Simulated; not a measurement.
A structure of fcc Rh (0 0 1) on cubic SrTiO3 (0 0 1) (film strained to the substrate, started from cuts of the bulks and a machine-learned relaxation; slabs Sr3Ti4O11 and Rh12, which can lie off the formulas) off equilibrium:

```yaml
crystal:
  lattice:
    - [3.93679, 0.00000, -0.08585]
    - [0.00000, 3.93679, -0.01883]
    - [-0.91525, -2.09761, 26.02434]
  atoms:
    - { symbol: Sr, position: [0.99124, 0.07349, 0.11347] }
    - { symbol: Ti, position: [0.47734, 0.52022, 0.04060] }
    - { symbol: O, position: [0.95252, 0.54804, 0.04982] }
    - { symbol: O, position: [0.45803, 0.05373, 0.04986] }
    - { symbol: O, position: [0.47829, 0.59495, 0.12333] }
    - { symbol: Sr, position: [0.03463, 0.17018, 0.27025] }
    - { symbol: Ti, position: [0.51134, 0.62414, 0.19367] }
    - { symbol: O, position: [0.00707, 0.63552, 0.20103] }
    - { symbol: O, position: [0.50563, 0.13630, 0.20112] }
    - { symbol: O, position: [0.53930, 0.68025, 0.27822] }
    - { symbol: Sr, position: [0.09551, 0.26136, 0.42580] }
    - { symbol: Ti, position: [0.56404, 0.71616, 0.34874] }
    - { symbol: O, position: [0.07236, 0.72487, 0.35575] }
    - { symbol: O, position: [0.57254, 0.22507, 0.35571] }
    - { symbol: O, position: [0.60517, 0.77096, 0.43205] }
    - { symbol: Ti, position: [0.63238, 0.81039, 0.50255] }
    - { symbol: O, position: [0.13583, 0.81917, 0.50700] }
    - { symbol: O, position: [0.64131, 0.31459, 0.50708] }
    - { symbol: Rh, position: [0.73344, 0.93153, 0.66086] }
    - { symbol: Rh, position: [0.23319, 0.42964, 0.66144] }
    - { symbol: Rh, position: [0.21134, 0.88969, 0.58975] }
    - { symbol: Rh, position: [0.70774, 0.39697, 0.58962] }
    - { symbol: Rh, position: [0.79985, 0.01484, 0.80319] }
    - { symbol: Rh, position: [0.29955, 0.51225, 0.80345] }
    - { symbol: Rh, position: [0.26698, 0.97160, 0.73227] }
    - { symbol: Rh, position: [0.76657, 0.47376, 0.73242] }
    - { symbol: Rh, position: [0.85906, 0.09275, 0.94294] }
    - { symbol: Rh, position: [0.36694, 0.58281, 0.94669] }
    - { symbol: Rh, position: [0.33090, 0.05297, 0.87477] }
    - { symbol: Rh, position: [0.83060, 0.55593, 0.87476] }
```

These are PBE (plane waves to 420 eV, PAW) values and carry that method's errors. No spin–orbit coupling; the runs are not spin-polarised. Its k-point mesh 8×8×1, Fermi–Dirac width 0.05 eV.

Task: What forces act on the atoms (eV/Å, in the order given), and what is the pressure?

Result: 
```
atom      Fx      Fy      Fz
----  ------  ------  ------
Sr1   -0.035   0.047   0.316
Ti2    0.217  -0.264   1.085
O3    -0.094  -0.068  -0.438
O4     0.008   0.045  -0.478
O5     0.031  -0.034  -0.167
Sr6    0.010   0.011  -0.110
Ti7    0.049  -0.032   0.032
O8    -0.018   0.018   0.014
O9     0.003   0.034   0.004
O10    0.019   0.002   0.260
Sr11   0.034   0.031  -0.265
Ti12  -0.021  -0.015  -0.516
O13    0.012   0.011   0.105
O14    0.005   0.014   0.111
O15   -0.027  -0.031   0.506
Ti16   0.123   0.119  -0.212
O17    0.155   0.050   0.543
O18    0.090   0.111   0.529
Rh19   0.002  -0.070  -0.049
Rh20   0.074   0.041  -0.684
Rh21  -0.254   0.022  -0.323
Rh22  -0.059  -0.264  -0.282
Rh23  -0.009  -0.034   0.203
Rh24  -0.049   0.077   0.260
Rh25   0.001  -0.012  -0.206
Rh26   0.021  -0.019  -0.259
Rh27  -0.033  -0.037   0.576
Rh28  -0.212   0.246  -1.242
Rh29   0.023   0.135   0.348
Rh30  -0.064  -0.135   0.340
```

Pressure: -3.80 GPa.
